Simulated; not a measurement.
Consider a 64-atom cell of (Si,C) started in the hexagonal diamond (lonsdaleite) structure, site fractions Si 0.984, C 0.016, short-range order -0.02 in the first shell of the mixed sites (0 is random, a negative value favours unlike neighbours), space group Cm at the end. Its start:

```xyz
64
Lattice="1.9113 -9.9334 -6.3049 -1.9113 9.9333 -6.3048 9.5582 3.3115 6.3048" Properties=species:S:1:pos:R:3 pbc="T T T"
Si     1.9776    -1.1418    -5.9892
Si     0.0175     2.2109    -5.9022
Si     1.9275    -7.7335    -5.9032
Si     5.6812    -1.1237     0.4892
Si     3.8199     2.2287    -5.8982
Si     3.8221     2.2091     0.3966
Si     1.9024     5.5751    -5.8156
Si     3.8158    -4.3494    -5.9886
Si     0.0482     8.8020    -5.8153
Si     9.5380    -1.1111     0.4066
Si     7.6522     2.1909     0.4026
Si     5.7269     5.5234    -5.9095
Si     5.7357     5.5183     0.4019
Si     5.6746    -1.1299    -5.9886
Si     7.6448     8.8303     0.3966
Si     7.6612     2.1975    -5.9032
Si     3.8218    -2.2065    -0.4126
Si     1.9229     1.0725    -0.3849
Si     1.9302     1.0898    -6.7077
Si     5.7172     7.7258    -0.4069
Si     5.7318     1.0794    -0.3833
Si     5.7245     1.1025    -6.7062
Si     3.8148     4.4306    -0.4069
Si     3.7913     4.4412    -6.6896
Si     3.8268    -2.2094    -7.0377
Si     0.0198     4.4297    -6.6881
Si     7.6796    11.0433    -0.3849
Si     7.6543     4.4106    -0.3874
Si     9.5597    -5.5193    -0.3959
Si     7.6076    -2.1925    -0.3848
Si     1.9075    -5.5088    -6.7062
Si     9.5795     1.0950    -0.4029
Si     3.8221    -2.2067    -2.7821
Si     1.9224     1.1004    -2.7559
Si     1.9648     1.0084    -9.0601
Si     5.6231     7.7286    -2.7575
Si     5.7422     1.1152    -2.7570
Si     3.7781    10.9480    -2.7540
Si     3.7653     4.5107    -2.7575
Si     5.7112    -5.5146    -2.7554
C      1.9111     7.7265    -2.7497
Si    -0.0059     4.4028    -9.0618
Si     9.5663     1.0964     3.5489
Si     7.6533     4.4112    -2.7492
Si     7.6540     4.4108     3.5498
Si     7.6314    -2.1887    -2.7554
Si     0.0547     4.4988    -2.7540
Si     9.6673     1.1057    -2.7553
Si     1.9231    -1.1103    -3.5958
Si     0.0232     2.2400    -3.5429
Si     0.0321     2.1698    -9.8473
Si     3.5510     8.6784    -3.4407
Si     3.8169     2.2565    -3.5398
Si     5.7358    -7.7401    -3.5488
Si     1.9066     5.8304    -3.4407
Si     3.8047    -4.4038    -3.5918
Si     2.1831    -1.2604    -9.7466
Si     9.5124    -1.1223     2.7650
Si     7.6298     2.1714     2.7619
Si     5.7253     5.5243    -3.5514
Si     7.6407    -4.4114    -3.5422
Si     5.7161    -1.0930    -3.5918
Si     9.5710    -1.0973    -3.5488
Si     7.6951     2.1988    -3.5425
```

The mixing enthalpy is taken against the end members in the hexagonal diamond (lonsdaleite) type (which need not be the stable form of Si and C), relaxed in the same cell and mesh.

These are PBE (plane waves to 420 eV, PAW) values and carry that method's errors. Spin–orbit coupling is left out; PBE gaps are too small against experiment. Its k-point mesh 3×3×2, Fermi–Dirac width 0.01 eV.

| end member | weight | volume per atom (Å³) |
|---|---|---|
| Si | 0.984 | 20.44 |
| C | 0.016 | 5.71 |

### Question
Predict the alloy's volume, bond lengths, mixing enthalpy and gap.

### Answer
```
Item                                                                                                   Result
----------------------------------------------------------  -------------------------------------------------
volume per atom                                                                                      20.04 Å³
Si–Si bonds                                                     2.366 Å on average, from 2.334 to 2.415 (124)
C–Si bonds                                                        2.005 Å on average, from 1.995 to 2.025 (4)
mixing enthalpy per site of the mixed sublattice                                                       19 meV
departure of the mean lattice parameter from Vegard's line  under 0.15 %, towards a smaller cell
PBE gap over the mesh and listed points off it                                                        0.41 eV
```
